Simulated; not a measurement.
The reference is KF in the rock salt structure (space group Fm-3m, No. 225; a = 5.307 Å). Axes: x, y, z lie along the cube axes.

Level of theory: plane-wave PAW DFT at the PBEsol level (unnamed code 420 eV), no SOC.

Before the change:

The volume per atom is 18.68 Å³ and the band gap is 6.15 eV.

Perturbation: biaxial strain −2.50 %, plane normal [001], relaxed out of plane (Cartesian); in-plane vectors clamped, the third vector and the atoms free.

Task: Estimate the effect on the volume per atom and band gap.

Result: The volume per atom drops by 0.72 Å³ to 17.96 Å³; the band gap grows by 0.175 eV (6.15 eV → 6.33 eV).

No phonon test of stability was made.
